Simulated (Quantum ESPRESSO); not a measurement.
**A self-consistent single point of VCu3S4 (P-43m, 8 atoms in the cell) with Quantum ESPRESSO**

Method: PBEsol, PseudoDojo standard norm-conserving (PBESOL) pseudopotentials (plane waves; Quantum ESPRESSO).

Input:

```fortran
&CONTROL
   calculation = 'scf'
   prefix = 'pwscf'
   outdir = './out'
   pseudo_dir = './'
   verbosity = 'high'
   tprnfor = .true.
   tstress = .true.
/
&SYSTEM
   ibrav = 0
   nat = 8
   ntyp = 3
   ecutwfc = 95
   occupations = 'smearing'
   smearing = 'fd'
   degauss = 0.0036749
/
&ELECTRONS
   conv_thr = 1.0e-11
   mixing_beta = 0.7
/
ATOMIC_SPECIES
V     50.9415  V.upf
Cu    63.5460  Cu.upf
S     32.0600  S.upf
ATOMIC_POSITIONS {crystal}
V     0.00000000    0.00000000    0.00000000
Cu    0.00000000    0.50000000    0.00000000
Cu    0.50000000    0.00000000    0.00000000
Cu    0.00000000    0.00000000    0.50000000
S     0.76292000    0.23708000    0.76292000
S     0.23708000    0.23708000    0.23708000
S     0.23708000    0.76292000    0.76292000
S     0.76292000    0.76292000    0.23708000
K_POINTS {automatic}
5 5 5  0 0 0
CELL_PARAMETERS {angstrom}
   5.36988000     0.00000000     0.00000000
   0.00000000     5.36988000     0.00000000
   0.00000000     0.00000000     5.36988000
```

Log, with long lists cut:

```
     Message from routine setup:
     using ibrav=0 with symmetry is DISCOURAGED, use correct ibrav instead
     G-vector sticks info
     --------------------
     sticks:   dense  smooth     PW     G-vecs:    dense   smooth      PW
     Sum        3125    3125    853               131059   131059   18805

     bravais-lattice index     =            0
     lattice parameter (alat)  =      10.1476  a.u.
     unit-cell volume          =    1044.9376 (a.u.)^3
     number of atoms/cell      =            8
     number of atomic types    =            3
     number of electrons       =        94.00
     number of Kohn-Sham states=           56
     kinetic-energy cutoff     =      95.0000  Ry
     charge density cutoff     =     380.0000  Ry
     scf convergence threshold =      1.0E-11
     mixing beta               =       0.7000
     number of iterations used =            8  plain     mixing
     Exchange-correlation= PBESOL
                           (   1   4  10   8   0   0   0)

     crystal axes: (cart. coord. in units of alat)
               a(1) = (   1.000000   0.000000   0.000000 )
               a(2) = (   0.000000   1.000000   0.000000 )
               a(3) = (   0.000000   0.000000   1.000000 )

     reciprocal axes: (cart. coord. in units 2 pi/alat)
               b(1) = (  1.000000  0.000000  0.000000 )
               b(2) = (  0.000000  1.000000  0.000000 )
               b(3) = (  0.000000  0.000000  1.000000 )

     ./V.upf
     Pseudo is Norm-conserving + core correction, Zval = 13.0
     Using radial grid of 1536 points,  6 beta functions with:

     ./Cu.upf
     Pseudo is Norm-conserving + core correction, Zval = 19.0
     Using radial grid of 1492 points,  6 beta functions with:

     ./S.upf
     Pseudo is Norm-conserving + core correction, Zval =  6.0
     Using radial grid of 1146 points,  6 beta functions with:

     atomic species   valence    mass     pseudopotential
   [... lines left out ...]

   Crystallographic axes

     site n.     atom                  positions (cryst. coord.)
         1        V      tau(   1) = (  0.0000000  0.0000000  0.0000000  )
         2        Cu     tau(   2) = (  0.0000000  0.5000000  0.0000000  )
         3        Cu     tau(   3) = (  0.5000000  0.0000000  0.0000000  )
         4        Cu     tau(   4) = (  0.0000000  0.0000000  0.5000000  )
         5        S      tau(   5) = (  0.7629200  0.2370800  0.7629200  )
         6        S      tau(   6) = (  0.2370800  0.2370800  0.2370800  )
         7        S      tau(   7) = (  0.2370800  0.7629200  0.7629200  )
         8        S      tau(   8) = (  0.7629200  0.7629200  0.2370800  )

     number of k points=    10  Fermi-Dirac smearing, width (Ry)=  0.0037
                       cart. coord. in units 2pi/alat
        k(    1) = (   0.0000000   0.0000000   0.0000000), wk =   0.0160000
        k(    2) = (   0.0000000   0.0000000   0.2000000), wk =   0.0960000
        k(    3) = (   0.0000000   0.0000000   0.4000000), wk =   0.0960000
   [... 7 lines left out ...]

     Dense  grid:   131059 G-vectors     FFT dimensions: (  64,  64,  64)

     Initial potential from superposition of free atoms

     starting charge      93.9980, renormalised to      94.0000
     Self-consistent Calculation

     iteration #  1     ecut=    95.00 Ry     beta= 0.70
     Davidson diagonalization with overlap

---- Real-time Memory Report at c_bands before calling an iterative solver
           284 MiB given to the printing process from OS
           249 MiB allocation reported by mallinfo(arena+hblkhd)
------------------
     ethr =  1.00E-02,  avg # of iterations =  6.0

     total energy              =   -1366.12754826 Ry
     estimated scf accuracy    <       8.25604289 Ry

     iteration #  2     ecut=    95.00 Ry     beta= 0.70
     Davidson diagonalization with overlap

---- Real-time Memory Report at c_bands before calling an iterative solver
           332 MiB given to the printing process from OS
           293 MiB allocation reported by mallinfo(arena+hblkhd)
------------------
     ethr =  8.78E-03,  avg # of iterations =  3.2

     total energy              =   -1372.20324723 Ry
     estimated scf accuracy    <      28.06273986 Ry

     iteration #  3     ecut=    95.00 Ry     beta= 0.70
   [... lines left out ...]
------------------
     ethr =  8.78E-03,  avg # of iterations =  2.2

     total energy              =   -1372.86111403 Ry
     estimated scf accuracy    <       6.98108682 Ry

   [... 14 blocks of this kind left out ...]

     iteration # 18     ecut=    95.00 Ry     beta= 0.70
     Davidson diagonalization with overlap

---- Real-time Memory Report at c_bands before calling an iterative solver
           368 MiB given to the printing process from OS
           349 MiB allocation reported by mallinfo(arena+hblkhd)
------------------
     ethr =  1.88E-13,  avg # of iterations =  2.0

     total energy              =   -1372.69782339 Ry
     estimated scf accuracy    <          4.0E-11 Ry

     iteration # 19     ecut=    95.00 Ry     beta= 0.70
     Davidson diagonalization with overlap

---- Real-time Memory Report at c_bands before calling an iterative solver
           368 MiB given to the printing process from OS
           349 MiB allocation reported by mallinfo(arena+hblkhd)
------------------
     ethr =  1.00E-13,  avg # of iterations =  2.0
     End of self-consistent calculation

          k = 0.0000 0.0000 0.0000 ( 16279 PWs)   bands (ev):

  -104.5719-104.5719-104.5719 -62.2025 -62.2025 -62.2025 -62.1110 -62.1110
   -62.1110 -62.1110 -62.1110 -62.1110 -56.8474 -30.8600 -30.8600 -30.8600
    -6.4716  -5.2031  -5.2031  -5.2031   1.4139   1.4139   2.2314   3.0328
     3.0328   3.0328   3.6723   3.6723   3.6723   4.4116   4.4116   4.4116
     4.4334   4.4334   5.0304   5.0304   5.0304   5.1842   5.1842   5.2318
     5.9135   5.9135   5.9135   6.0188   6.8612   6.8612   6.8612   8.6434
     8.6434   9.3092   9.3092   9.3092  10.0461  12.4588  12.4588  12.4588

     occupation numbers
     1.0000   1.0000   1.0000   1.0000   1.0000   1.0000   1.0000   1.0000
     1.0000   1.0000   1.0000   1.0000   1.0000   1.0000   1.0000   1.0000
     1.0000   1.0000   1.0000   1.0000   1.0000   1.0000   1.0000   1.0000
     1.0000   1.0000   1.0000   1.0000   1.0000   1.0000   1.0000   1.0000
     1.0000   1.0000   1.0000   1.0000   1.0000   1.0000   1.0000   1.0000
     1.0000   1.0000   1.0000   1.0000   1.0000   1.0000   1.0000   0.0000
     0.0000   0.0000   0.0000   0.0000   0.0000   0.0000   0.0000   0.0000

          k = 0.0000 0.0000 0.2000 ( 16323 PWs)   bands (ev):

  -104.5719-104.5719-104.5719 -62.2025 -62.2025 -62.2025 -62.1110 -62.1110
   -62.1110 -62.1110 -62.1110 -62.1110 -56.8473 -30.8604 -30.8600 -30.8600
    -6.3831  -5.3207  -5.2014  -5.2014   1.5045   1.5656   2.3436   2.8830
     3.0686   3.0686   3.4930   3.6393   3.6393   3.9897   4.3786   4.3786
     4.4783   4.7629   4.9520   5.0615   5.0615   5.0891   5.2174   5.2954
     5.8242   5.8242   5.9727   6.0161   6.6424   6.8815   6.8815   8.6280
     8.7062   9.0883   9.3231   9.3231  10.7654  12.3089  12.7806  12.7806

     occupation numbers
     1.0000   1.0000   1.0000   1.0000   1.0000   1.0000   1.0000   1.0000
     1.0000   1.0000   1.0000   1.0000   1.0000   1.0000   1.0000   1.0000
     1.0000   1.0000   1.0000   1.0000   1.0000   1.0000   1.0000   1.0000
     1.0000   1.0000   1.0000   1.0000   1.0000   1.0000   1.0000   1.0000
   [... lines left out ...]
     the Fermi energy is     7.9456 ev
!    total energy              =   -1372.69782339 Ry
   [... lines left out ...]

     The total energy is F=E-TS. E is the sum of the following terms:
     one-electron contribution =   -1216.61560849 Ry
     hartree contribution      =     636.05691058 Ry
     xc contribution           =    -186.55309865 Ry
     ewald contribution        =    -605.58602669 Ry

     convergence has been achieved in  19 iterations

     Forces acting on atoms (cartesian axes, Ry/au):

     atom    1 type  1   force =     0.00000000    0.00000000    0.00000000
     atom    2 type  2   force =     0.00000000    0.00000000    0.00000000
     atom    3 type  2   force =     0.00000000    0.00000000    0.00000000
     atom    4 type  2   force =     0.00000000    0.00000000    0.00000000
     atom    5 type  3   force =     0.00191916   -0.00191916    0.00191916
     atom    6 type  3   force =    -0.00191916   -0.00191916   -0.00191916
     atom    7 type  3   force =    -0.00191916    0.00191916    0.00191916
     atom    8 type  3   force =     0.00191916    0.00191916   -0.00191916

     Total force =     0.006648     Total SCF correction =     0.000001

          total   stress  (Ry/bohr**3)                   (kbar)     P=      -17.86
  -0.00012139   0.00000000   0.00000000          -17.86        0.00        0.00
   0.00000000  -0.00012139   0.00000000            0.00      -17.86        0.00
   0.00000000   0.00000000  -0.00012139            0.00        0.00      -17.86

   JOB DONE.
```

The run converged in 19 iterations.

The starting cell comes from a database of computed structures (which also holds hypothetical and non-ambient phases and stackings), without a prior relaxation at this level.

Cost on one core of a shared machine: roughly 7 min.
